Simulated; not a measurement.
TaN, response to strain

Take TaN in the rock salt structure (space group Fm-3m, No. 225; a = 4.4175 Å; relaxed with 0.1 eV smearing) as the base. Axes: x, y, z lie along the cube axes.

Strains are applied to the cell and any free atomic positions relax; under biaxial strain the out-of-plane vector relaxes too.

Computed with an electronic-structure code, PBE, PAW, cutoff 420 eV, without spin-orbit coupling.

Notes on the quantities. energy relative to the base: free energy F; pressure: mean of the normal stresses, compression positive.

```json
[
 {"variant": "base", "energy relative to the base": "0 meV/atom", "pressure": "0.0 GPa", "shortest interatomic distance": "2.209 Å", "space group": "Fm-3m (No. 225)"},
 {"variant": "biaxial strain +0.78 %, plane normal [001], relaxed out of plane", "energy relative to the base": "+3.1 meV/atom", "pressure": "-3.9 GPa", "shortest interatomic distance": "2.202 Å", "space group": "I4/mmm (No. 139)"},
 {"variant": "biaxial strain +1.99 %, plane normal [001], relaxed out of plane", "energy relative to the base": "?", "pressure": "?", "shortest interatomic distance": "?", "space group": "I4/mmm (No. 139)"},
 {"variant": "biaxial strain −1.10 %, plane normal [110], relaxed out of plane", "energy relative to the base": "+3.9 meV/atom", "pressure": "3.6 GPa", "shortest interatomic distance": "2.184 Å", "space group": "Immm (No. 71)"},
 {"variant": "isotropic strain +3.04 %", "energy relative to the base": "+83 meV/atom", "pressure": "-24.2 GPa", "shortest interatomic distance": "2.276 Å", "space group": "Fm-3m (No. 225)"},
 {"variant": "uniaxial strain ε_xx = −4.28 %", "energy relative to the base": "+52 meV/atom", "pressure": "17.6 GPa", "shortest interatomic distance": "2.114 Å", "space group": "I4/mmm (No. 139)"},
 {"variant": "tensor shear ε_yz = +1.87 %", "energy relative to the base": "+2.8 meV/atom", "pressure": "0.2 GPa", "shortest interatomic distance": "2.209 Å", "space group": "Immm (No. 71)"},
 {"variant": "tensor shear ε_xy = −0.18 %", "energy relative to the base": "0.0 meV/atom", "pressure": "0.0 GPa", "shortest interatomic distance": "2.209 Å", "space group": "Immm (No. 71)"},
 {"variant": "tensor shear ε_xz = −1.08 %", "energy relative to the base": "+0.9 meV/atom", "pressure": "0.1 GPa", "shortest interatomic distance": "2.209 Å", "space group": "Immm (No. 71)"},
 {"variant": "tensor shear ε_yz = +0.16 %", "energy relative to the base": "0.0 meV/atom", "pressure": "0.0 GPa", "shortest interatomic distance": "2.209 Å", "space group": "Immm (No. 71)"}
]
```

Problem. Complete the table.

Solution. 
- biaxial strain +1.99 %, plane normal [001], relaxed out of plane, energy relative to the base: +19 meV/atom
- biaxial strain +1.99 %, plane normal [001], relaxed out of plane, pressure: -9.2 GPa
- biaxial strain +1.99 %, plane normal [001], relaxed out of plane, shortest interatomic distance: 2.192 Å

Whether these cells are dynamically stable was not tested. All final runs are without spin polarisation. This is not the structure that TaN has at room temperature and ambient pressure.
